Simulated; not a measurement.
A run: SiO2 with a change (x(C) = 0.25, 12 atoms, C2/m); PBE/PAW, without spin-orbit coupling, earlier PAW set.

Input:

Input:
```yaml
crystal:
  lattice:
    - [4.5356520788, -2.737660398, 0]
    - [4.5356520788, 2.737660398, 0]
    - [-0.3417002879, 0, 4.0247060448]
  atoms:
    - { symbol: Si, position: [0.7501293193, 0.7501293193, 0.4911145587] }
    - { symbol: Si, position: [0.2498706807, 0.2498706807, 0.5088854413] }
    - { symbol: Si, position: [0.7580304537, 0.2419695463, 0] }
    - { symbol: Si, position: [0.2419695463, 0.7580304537, 0] }
    - { symbol: O, position: [0.9216363779, 0.9216363779, 0.2275864653] }
    - { symbol: C, position: [0.450632965, 0.450632965, 0.3572248125] }
    - { symbol: O, position: [0.9369546435, 0.4179916737, 0.2513222071] }
    - { symbol: O, position: [0.4179916737, 0.9369546435, 0.2513222071] }
    - { symbol: O, position: [0.0630453565, 0.5820083263, 0.7486777929] }
    - { symbol: O, position: [0.5820083263, 0.0630453565, 0.7486777929] }
    - { symbol: C, position: [0.549367035, 0.549367035, 0.6427751875] }
    - { symbol: O, position: [0.0783636221, 0.0783636221, 0.7724135347] }
basis: { ecutwfc: 420, ecutrho_ratio: 4, xc_grid: 2, fft_grid_basis: typed }
kpoints: { mp_grid: { grid: [9, 9, 11] } }
hamiltonian:
  xc: pbe
  dispersion: none
  pseudopotentials: { paw: { folder: ./paw }, kind: paw }
scf: { occupations: { method: fermi_dirac, width: 0.05 }, convergence: { dr2_threshold: 0.0000000012 } }
output: { forces: true, stress: true }
checkpoint: { write: state.ck, write_every: 1000 }
```

Output (explanatory and most iteration lines left out):

```
Pseudopotential: Si, paw, valence charge 4
Pseudopotential: O, paw, valence charge 6
Pseudopotential: C, paw, valence charge 4
Crystal: 12 atoms, lattice volume = 99.950 Å³
Basis set: ecut = 420 eV, 1969 PW (Γ), exchange–correlation on 72×72×54 points (8 copies of the dense FFT grid, shifted against one another)
Bands: 42, of which v1, the nominal top of the filled ones, is band 30 counted from 1 (29 counted from 0)
Symmetry: 4 space group operations
Space group: C2/m (ITA 12), of the structure as read, at distance tolerance 4.6e-5 Å
k-points: 250 of 891
Functional: x = pbe(κ = 0.804, μ = 0.2195149727645171), c = pbe(β = 0.06672455060314922)
SCF iter   1: F=—  HF=-6458.851395 eV  |F-HF|=—  |Δ(HF+E_count)|=         —  Δρ=1.29e-1  dr2=2.42e1  ethr=3.10e-3  ⟨swp⟩=6.6  Hψ=51502  notcnv=0  defer=461
SCF iter   2: F=—  HF=-6454.830960 eV  |F-HF|=—  |Δ(HF+E_count)|=    4.02e0  Δρ=7.14e-2  dr2=9.22e0  ethr=3.10e-3  ⟨swp⟩=3.0  Hψ=21812  notcnv=0  defer=1391
SCF 1 converged in 12 iterations: F = -6452.490563 eV  dr2 = 1.83e-10
SCF converged after 12 iterations
Free energy (F): -6452.490563 eV
Internal energy: -6452.472542 eV  (E = F + TS)
E sigma→0 (E₀):  -6452.481553 eV
Entropy (-TS):   -0.018020 eV (-1.502 meV/atom)
Fermi energy:    10.763554 eV
--- Forces (eV/Å), atoms counted from 1 ---
  atom   1  Si    -0.00054885     0.00000000     0.00048988
  atom   2  Si     0.00054885    -0.00000000    -0.00048988
  atom   3  Si     0.00000000     0.00006061    -0.00000000
  atom   4  Si    -0.00000000    -0.00006061     0.00000000
  atom   5  O      0.00018327     0.00000000     0.00002189
  atom   6  C     -0.00063380     0.00000000    -0.00009058
  atom   7  O      0.00026835    -0.00026912     0.00005788
  atom   8  O      0.00026835     0.00026912     0.00005788
  atom   9  O     -0.00026835     0.00026912    -0.00005788
  atom  10  O     -0.00026835    -0.00026912    -0.00005788
  atom  11  C      0.00063380    -0.00000000     0.00009058
  atom  12  O     -0.00018327    -0.00000000    -0.00002189
--- Stress (GPa, compression-positive) ---
       -0.005170       0.000000       0.004425
        0.000000      -0.004939       0.000000
        0.004426       0.000000       0.000073
  P = ⅓ Tr σ = -0.0033 GPa (-0.033 kbar)
```

Each cell is one ordered arrangement of few atoms, which overstates ordering effects compared with a random alloy. Whether these cells are dynamically stable was not tested. The final runs are not spin-polarised. The cell is hypothetical: it was made from rutile-type SiO2 (stishovite) by putting C on a quarter of the O sites, then relaxed. The relaxed cell holds C–C pairs 1.40 Å apart.
